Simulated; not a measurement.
**GaCuSe2, response to strain**

Start from GaCuSe$_{2}$ in the chalcopyrite structure (space group I-42d, No. 122).

```
CELL_PARAMETERS angstrom
     -2.80390     2.80390     5.54824
      2.80390    -2.80390     5.54824
      2.80390     2.80390    -5.54824
ATOMIC_POSITIONS crystal
  Cu 0.75000 0.25000 0.50000
  Cu 0.00000 0.00000 0.00000
  Ga 0.25000 0.75000 0.50000
  Ga 0.50000 0.50000 0.00000
  Se 0.12136 0.12500 0.49636
  Se 0.62864 0.62500 0.50364
  Se 0.37500 0.87864 0.00364
  Se 0.87500 0.37136 0.99636
```

Cartesian axes are those of the cell as printed.

Strains are applied to the cell and any free atomic positions relax.

Method: r2SCAN, PAW, cutoff 500 eV, without spin-orbit coupling, earlier PAW set.

Notes on the quantities. pressure: mean of the normal stresses, compression positive; energy relative to the base: free energy F.

```json
[
 {"change": "base", "pressure": "0.00 GPa", "band gap": "0.57 eV", "energy relative to the base": "0 meV/atom", "volume per atom": "21.81 Å³"},
 {"change": "isotropic strain −1.27 %", "pressure": "2.93 GPa", "band gap": "0.75 eV", "energy relative to the base": "+7.2 meV/atom", "volume per atom": "20.99 Å³"},
 {"change": "tensor shear ε_yz = +2.88 %", "pressure": "0.04 GPa", "band gap": "0.47 eV", "energy relative to the base": "+10 meV/atom", "volume per atom": "21.79 Å³"},
 {"change": "tensor shear ε_xy = +1.89 %", "pressure": "0.02 GPa", "band gap": "0.57 eV", "energy relative to the base": "+4.3 meV/atom", "volume per atom": "21.80 Å³"}
]
```

Gaps are read on the SCF mesh and a high-symmetry path. Whether these cells are dynamically stable was not tested. All final runs are without spin polarisation.
